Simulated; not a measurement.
The reference is HfS2 in the CdI2 type structure (space group P-3m1, No. 164; layered, stacked along the Cartesian z axis).

```
CELL_PARAMETERS angstrom
      3.54747     0.00000     0.00000
     -1.77373     3.07220     0.00000
      0.00000     0.00000     5.57685
ATOMIC_POSITIONS crystal
  Hf 0.00000 0.00000 0.00000
  S  0.66667 0.33333 0.26190
  S  0.33333 0.66667 0.73810
```

Cartesian axes are those of the cell as printed.

Computed with PBEsol-D3(BJ), PAW, 420 eV (scalar-relativistic without spin-orbit coupling).

Base values:

The valence-band top at Γ comes out as 0.00, -0.29, -0.29 eV.

Modification: uniaxial strain ε_xx = −3.00 %, all other strain components held at zero, atoms relaxed at fixed cell.

**Question.** Estimate the effect on the largest internal atomic displacement and valence-band top at Γ.

**Answer.** The largest internal atomic displacement comes out as 0.027 Å; the valence-band top at Γ (three highest levels, from the VBM) changes from 0.00, -0.29, -0.29 eV to 0.00, -0.09, -0.30 eV.

With Hf present, leaving out spin-orbit coupling can change the band edges. The levels and masses belong to the bands next to the band gap. Stability against distortions was not tested.
